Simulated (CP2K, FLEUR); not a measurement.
A FLEUR input for a self-consistent single point of BeO (P1, 8 atoms in the cell) (DFT, PBE, all-electron FLAPW (FLEUR), scalar-relativistic valence):

Input of the input generator:

```
BeO
&input film=f /
2.6830797457 0.0000000590 0.0000000000
-1.3415399240 2.3236151907 0.0000000000
0.0000000000 0.0000000000 8.7837160000
1.8897261246
1.0 1.0 1.0

8
4 0.0274520000 0.0178610000 -0.0004440000
4 0.0058180000 -0.0040850000 0.5025940000
4 0.6705330000 0.3493460000 0.7514960000
4 0.3225760000 0.6600090000 0.2492900000
8 -0.0010500000 -0.0095120000 0.8152860000
8 -0.0107840000 0.0062410000 0.3112070000
8 0.6445870000 0.3152770000 0.5589460000
8 0.3408680000 0.6648620000 0.0628850000

&comp jspins=1 /
&kpt div1=7 div2=7 div3=2 gamma=t /
&end /
```

```xml
<?xml version="1.0" encoding="UTF-8" standalone="no"?>
<fleurInput fleurInputVersion="0.39">
   <comment>
      BeO                                                                                                 
   </comment>
   <calculationSetup>
      <cutoffs Kmax="4.3" Gmax="17.2" GmaxXC="17.2" numbands="0"/>
      <scfLoop itmax="80" minDistance="0.00001" maxIterBroyd="15" imix="Anderson" alpha="0.05" precondParam="0.0" spinf="2.0"/>
      <coreElectrons ctail="T" frcor="F" kcrel="0" coretail_lmax="0"/>
      <xcFunctional name="pbe" relativisticCorrections="F"/>
      <magnetism jspins="1"/>
      <soc l_soc="F" theta="0.0" phi="0.0" spav="F"/>
      <expertModes spex="0" secvar="F"/>
      <geometryOptimization l_f="T" forcealpha="1.0" forcemix="BFGS" epsdisp="0.00001" epsforce="0.00001"/>
      <ldaU l_linMix="F" mixParam="0.05" spinf="1.0"/>
   </calculationSetup>
   <cell>
      <bzIntegration valenceElectrons="32.0" mode="gauss" fermiSmearingEnergy="0.00734986">
         <kPointListSelection listName="default-1"/>
         <!-- k-points included here -->
         <xi:include xmlns:xi="http://www.w3.org/2001/XInclude" href="kpts.xml"> </xi:include>
      </bzIntegration>
      <!-- symmetry operations included here -->
      <xi:include xmlns:xi="http://www.w3.org/2001/XInclude" href="sym.xml"> </xi:include>
      <bulkLattice scale="1.0">
         <bravaisMatrix>
            <row-1>    5.0702858898344143     0.0000001114938414     0.0000000000000000</row-1>
            <row-2>   -2.5351430415766987     4.3909963293832011     0.0000000000000000</row-2>
            <row-3>    0.0000000000000000     0.0000000000000000    16.5988175962670113</row-3>
         </bravaisMatrix>
      </bulkLattice>
   </cell>
   <atomSpecies>
      <species name="Beryllium (Be)" element="Be" atomicNumber="4">
         <mtSphere radius="1.41" gridPoints="499" logIncrement="0.02"/>
         <atomicCutoffs lmax="6" lnonsphr="4"/>
         <electronConfig flipSpins="F">
            <coreConfig>(1s1/2)</coreConfig>
            <valenceConfig>(2s1/2)</valenceConfig>
         </electronConfig>
         <energyParameters s="2" p="2" d="3" f="4"/>
      </species>
      <species name="Oxygen (O)" element="O" atomicNumber="8">
         <mtSphere radius="1.41" gridPoints="499" logIncrement="0.021"/>
         <atomicCutoffs lmax="6" lnonsphr="4"/>
         <electronConfig flipSpins="F">
            <coreConfig>(1s1/2)</coreConfig>
            <valenceConfig>(2s1/2) (2p1/2) (2p3/2)</valenceConfig>
            <stateOccupation state="(2p1/2)" spinUp="0.6666666666667" spinDown="0.6666666666667"/>
            <stateOccupation state="(2p3/2)" spinUp="1.3333333333333" spinDown="1.3333333333333"/>
         </electronConfig>
         <energyParameters s="2" p="2" d="3" f="4"/>
      </species>
   </atomSpecies>
   <atomGroups>
      <atomGroup species="Beryllium (Be)">
         <relPos label="                   1">.0274520000 .0178610000 -.0004440000</relPos>
         <force calculate="T" relaxXYZ="TTT"/>
      </atomGroup>
      <atomGroup species="Beryllium (Be)">
         <relPos label="                   2">.0058180000 -.0040850000 -.4974060000</relPos>
         <force calculate="T" relaxXYZ="TTT"/>
      </atomGroup>
      <atomGroup species="Beryllium (Be)">
         <relPos label="                   3">-.3294670000 .3493460000 -.2485040000</relPos>
         <force calculate="T" relaxXYZ="TTT"/>
      </atomGroup>
      <atomGroup species="Beryllium (Be)">
         <relPos label="                   4">.3225760000 -.3399910000 .2492900000</relPos>
         <force calculate="T" relaxXYZ="TTT"/>
      </atomGroup>
      <atomGroup species="Oxygen (O)">
         <relPos label="                   5">-.0010500000 -.0095120000 -.1847140000</relPos>
         <force calculate="T" relaxXYZ="TTT"/>
      </atomGroup>
      <atomGroup species="Oxygen (O)">
         <relPos label="                   6">-.0107840000 .0062410000 .3112070000</relPos>
         <force calculate="T" relaxXYZ="TTT"/>
      </atomGroup>
      <atomGroup species="Oxygen (O)">
         <relPos label="                   7">-.3554130000 .3152770000 -.4410540000</relPos>
         <force calculate="T" relaxXYZ="TTT"/>
      </atomGroup>
      <atomGroup species="Oxygen (O)">
         <relPos label="                   8">.3408680000 -.3351380000 .0628850000</relPos>
         <force calculate="T" relaxXYZ="TTT"/>
      </atomGroup>
   </atomGroups>
   <output dos="F" band="F" slice="F">
      <checks vchk="F" cdinf="F"/>
      <bandDOS minEnergy="-.5*Htr" maxEnergy="0.5*Htr" sigma="0.015" storeEVData="T"/>
      <vacuumDOS vacdos="F" integ="F" star="F" nstars="0" locx1="0.0" locy1="0.0" locx2="0.0" locy2="0.0" nstm="0" tworkf="0.0"/>
      <unfoldingBand unfoldBand="F" supercellX="1" supercellY="1" supercellZ="1"/>
      <plotting iplot="0" polar="F">
         <plot TwoD="T" vec1="  1.0  0.0  0.0" vec2="  0.0  1.0  0.0" vec3="  0.0  0.0  1.0" zero="  0.0  0.0  0.0" file="plot"/>
      </plotting>
      <chargeDensitySlicing numkpt="0" minEigenval="0.0" maxEigenval="0.0" nnne="0" pallst="F"/>
      <specialOutput eonly="F"/>
      <magneticCircularDichroism mcd="F" energyLo="-10.0" energyUp="0.0"/>
   </output>
  <!-- We include the file relax.xml here to enable relaxations (see documentation) -->
  <xi:include xmlns:xi="http://www.w3.org/2001/XInclude" href="relax.xml"> <xi:fallback/> </xi:include>
</fleurInput>
```

Problem. Give the CP2K input for the same structure, mesh, smearing and functional.

Solution. One input that does it (others would too):

```
&GLOBAL
  PROJECT beo
  RUN_TYPE ENERGY_FORCE
  PRINT_LEVEL MEDIUM
&END GLOBAL
&FORCE_EVAL
  METHOD Quickstep
  STRESS_TENSOR ANALYTICAL
  &DFT
    BASIS_SET_FILE_NAME BASIS_MOLOPT
    POTENTIAL_FILE_NAME GTH_POTENTIALS
    &QS
      METHOD GPW
      EPS_DEFAULT 1E-10
    &END QS
    &MGRID
      CUTOFF 600
      REL_CUTOFF 60
      NGRIDS 5
    &END MGRID
    &SCF
      SCF_GUESS ATOMIC
      EPS_SCF 1E-7
      MAX_SCF 100
      ADDED_MOS 8
      &DIAGONALIZATION
        ALGORITHM STANDARD
      &END DIAGONALIZATION
      &MIXING
        METHOD BROYDEN_MIXING
        ALPHA 0.3
        NBUFFER 12
        BETA 1.5
      &END MIXING
      &SMEAR ON
        METHOD GAUSSIAN
        SIGMA [eV] 0.2
      &END SMEAR
    &END SCF
    &KPOINTS
      SCHEME MONKHORST-PACK 7 7 2
      GAMMA_CENTERED T
    &END KPOINTS
    &XC
      &XC_FUNCTIONAL PBE
      &END XC_FUNCTIONAL
    &END XC
    &PRINT
      &MO
        EIGENVALUES T
        OCCUPATION_NUMBERS T
        NDIGITS 8
        FILENAME mo
        &EACH
          QS_SCF 0
        &END EACH
        ADD_LAST NUMERIC
      &END MO
      &MULLIKEN ON
      &END MULLIKEN
    &END PRINT
  &END DFT
  &SUBSYS
    &CELL
      A 2.68308000 0.00000000 0.00000000
      B -1.34154000 2.32361500 0.00000000
      C 0.00000000 0.00000000 8.78371600
      PERIODIC XYZ
    &END CELL
    &COORD
      SCALED
      Be       0.02745200     0.01786100    -0.00044400
      Be       0.00581800    -0.00408500     0.50259400
      Be       0.67053300     0.34934600     0.75149600
      Be       0.32257600     0.66000900     0.24929000
      O       -0.00105000    -0.00951200     0.81528600
      O       -0.01078400     0.00624100     0.31120700
      O        0.64458700     0.31527700     0.55894600
      O        0.34086800     0.66486200     0.06288500
    &END COORD
    &KIND Be
      BASIS_SET DZVP-MOLOPT-SR-GTH
      POTENTIAL GTH-PBE-q4
    &END KIND
    &KIND O
      BASIS_SET DZVP-MOLOPT-SR-GTH
      POTENTIAL GTH-PBE-q6
    &END KIND
  &END SUBSYS
  &PRINT
    &FORCES ON
    &END FORCES
    &STRESS_TENSOR ON
    &END STRESS_TENSOR
  &END PRINT
&END FORCE_EVAL
```

Basis settings and potentials, where a program has them, do not carry over. This input uses DFT PBE, GPW, DZVP-MOLOPT-SR-GTH basis, GTH-PBE potentials (GTH_POTENTIALS).

The starting cell was generated: these elements placed on a structure prototype, without a prior relaxation; it need not be a known phase or ordering of this composition. Its lattice was rescaled by a random factor within 2.5 % of one. For this run, on top of that: atoms moved at random.
